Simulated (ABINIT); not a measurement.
# Short convergence ladders for NiO (R3m, 4 atoms in the cell)

```
NiO
1.0
    4.15910     2.07955     2.07955
    2.07955     4.15910     2.07955
    2.07955     2.07955     4.15910
Ni O
2 2
Direct
  0.00347   0.00347   0.00347
  0.50000   0.50000   0.50000
  0.25000   0.25000   0.25000
  0.75000   0.75000   0.75000
```
Moments meant for the start (each program seeds them in its own way; μB, in the order of the atoms Ni Ni O O): 2.0 -2.0 0.0 0.0.

Base method: PBEsol, PAW (JTH v2.0 PBE PAW, files made for PBE) (plane waves; ABINIT 10.0.3).

Base settings: pseudos = [Ni.GGA_PBE-JTH.xml, O.GGA_PBE-JTH.xml]; ecut = 30 Ha; pawecutdg = 60 Ha; pawxcdev = 0; ixc = -116133; nsppol = 2; occopt = 3; tsmear = 0.00036749 Ha; ngkpt = 4 4 4; nshiftk = 1.

The count of work is k-points × plane waves × bands × iterations; it is no time. Core times come from one kind of shared machine, to one figure; runs under 30 s give none. Their scatter is as large as the differences between cutoffs (a lower cutoff can even show the longer time), so they don't show how cost grows with the cutoff.

**The plane-wave cutoff**

Moved along: pawecutdg.

The second cell is the first with its lattice scaled by 0.98.

The mesh stays at the base's, so the ladder's end is converged at best in this setting alone.

Only quantities that move along the ladder and can be compared are tabulated; the gap is left out on so coarse a mesh.

The magnetic state is not the same in all runs (site moments differ, or a search went on to a lower state), so steps between rows are not convergence errors alone.

| ecut | free energy less the last step's (meV/atom) | energy of the compressed cell less the first (meV/atom) | pressure (GPa) | largest difference of a force vector from the last step's (eV/Å) | net moment (μB/atom) | count of work / last | core time / last (rough) |
|---|---|---|---|---|---|---|---|
| 10 Ha | 68766.64 | 706.91 | -4175.94 | 5.518 | 0.019 | 0.21 | 0.5 |
| 14 Ha | 7809.64 | 218.08 | -756.31 | 0.574 | 0.000 | 0.31 | 0.5 |
| 16 Ha | 2460.73 | -10.94 | -297.48 | 0.020 | 0.000 | 0.38 | 0.3 |
| 21 Ha | 140.94 | 7.58 | -13.26 | 0.007 | 0.000 | 0.54 | 0.5 |
| 30 Ha | 0.00 | 8.25 | -13.40 | 0.000 | 0.000 | 1.0 | 1 |

No cutoff here can be called enough for the pressure. Its last two steps agree within 0.5 GPa, but that does not make it right: so strong a tension does not fit the energies, which rise on compression.

The net moment is no test of the cutoff here: in an antiferromagnet the opposite Ni moments cancel, whether or not their size and the energy are converged.

Coarsest ecut that holds the forces within 0.01 eV/Å: not settled: the last two steps still differ by 0.007 eV/Å, over half the tolerance, so the ladder does not show it.

At the lowest cutoff the pressure lies 4160 GPa under the last step's, the usual sign of Pulay stress in an incomplete plane-wave basis.

**The cutoff for other potential files**

Level: DFT, PBEsol, plane waves, norm-conserving pseudopotentials (PseudoDojo nc-sr-04 PBEsol standard).

In this ladder: pseudos = [Ni.upf, O.upf]; pawecutdg = default; pawxcdev = default; ixc = default; potentials = PseudoDojo nc-sr-04 PBEsol standard.

The mesh stays at the base's, so the ladder's end is converged at best in this setting alone.

Only quantities that move along the ladder and can be compared are tabulated; the gap is left out on so coarse a mesh.

```tsv
ecut	free energy less the last step's (meV/atom)	pressure (GPa)	largest difference of a force vector from the last step's (eV/Å)	count of work / last	core time / last (rough)
22 Ha	22337.67	-1341.49	0.460	0.36	0.8
27 Ha	6548.98	-588.44	0.264	0.52	0.8
34 Ha	648.76	-107.20	0.014	0.69	2
42 Ha	0.00	-10.35	0.000	1.0	1
```

Coarsest ecut that holds the free energy within 5 meV/atom: not settled: the last two steps still differ by 650 meV/atom, over half the tolerance, so the ladder does not show it.

Coarsest ecut that holds the forces within 0.02 eV/Å: not settled: the last two steps still differ by 0.014 eV/Å, over half the tolerance, so the ladder does not show it.

Coarsest ecut that holds the pressure within 1 GPa: not settled: the last two steps still differ by 97 GPa, over half the tolerance, so the ladder does not show it.

At the lowest cutoff the pressure lies 1330 GPa under the last step's, the usual sign of Pulay stress in an incomplete plane-wave basis.

On the base run: the starting cell has typed, rounded lattice constants, without a prior relaxation at this level. Its lattice was rescaled by up to half a per cent. One atom was moved a little off its site on purpose. The magnetic order is the one reached from the typed start; others were not searched systematically. The potentials were made for another functional than the one used. The base run's pressure of about -13 GPa is no safe measure of how far the cell is from its equilibrium volume: the energy rises when the lattice is scaled by 0.98, which so strong a tension would not give for a solid this stiff in one magnetic state. Leftover basis error in the stress or a change of magnetic state between the two cells may play a part.
